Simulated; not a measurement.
Cost against accuracy: basis.ecutwfc for the (001) slab of CaB6 (cut from a parent of space group no. 221; 14 atoms in the cell)

Cell: a = 4.2353 Å, b = 4.2353 Å, c = 23.4422 Å, α = 90.00°, β = 90.00°, γ = 90.00°.

Level of theory: PBE, PAW files (plane waves).

Base settings: basis.ecutwfc = 420 eV; kpoints.mp_grid.grid = 10 10 1; hamiltonian.xc = pbe; hamiltonian.pseudopotentials = {kind: paw} (the program's default PAW files); scf.occupations.method = methfessel_paxton; scf.occupations.width = 0.05 eV.

Misses are taken against the tightest run, 840 eV, which need not be fully converged itself. The energy is the free energy per atom.

The count of work is k-points × plane waves × bands × iterations; it is no time, and leaves out set-up, grids and terms that scale otherwise. Core times come from one kind of shared machine and are given to one figure; runs under 30 s give none.

The starting cell comes from a database of computed structures (which also holds hypothetical and non-ambient phases and stackings), without a prior relaxation at this level. The slab is cut from that crystal, and its faces are unrelaxed. Its lattice was rescaled in the plane by a random factor within 2.5 % of one. Spin polarisation is off, though cut faces can carry moments; the slab shows no gap. The two faces of this cut differ, and no dipole correction was used. In the base run, forces exceed 1 eV/Å.

The runs (basis.ecutwfc): 170 eV | 210 eV | 250 eV | 295 eV | 335 eV | 380 eV | 420 eV | 485 eV | 545 eV | 630 eV | 735 eV | 840 eV.

Problem. Which is the coarsest setting among those run that, with all tighter ones, holds the energy within 10 meV/atom of the reference, and what does it save?

Solution. 380 eV, off by 3.9 meV/atom; it needs 0.28 of the reference's count of work.

Problem. Which is the coarsest setting among those run that, with all tighter ones, holds the energy within 1 meV/atom of the reference, and what does it save?

Solution. 420 eV, off by 0.86 meV/atom; it needs 0.33 of the reference's count of work.

Problem. What does the step from 170 eV to 420 eV buy?

Solution. It takes the miss in the energy from 1200 to 0.86 meV/atom, for 2.9 times the count of work.

```csv
basis.ecutwfc,energy less reference (meV/atom),largest difference in the force on any atom (eV/Å),count of work / reference,core time / reference (rough)
170 eV,1184.79,2.309,0.11,–
210 eV,377.09,0.510,0.12,–
250 eV,132.43,0.178,0.17,–
295 eV,44.51,0.050,0.21,–
335 eV,16.00,0.011,0.25,–
380 eV,3.90,0.009,0.28,–
420 eV,0.86,0.002,0.33,–
485 eV,0.18,0.001,0.44,0.4
545 eV,0.14,0.001,0.52,0.5
630 eV,0.08,0.000,0.66,0.6
735 eV,0.04,0.000,0.83,0.8
840 eV,0.00,0.000,1.0,1
```

Keys are those of the program.
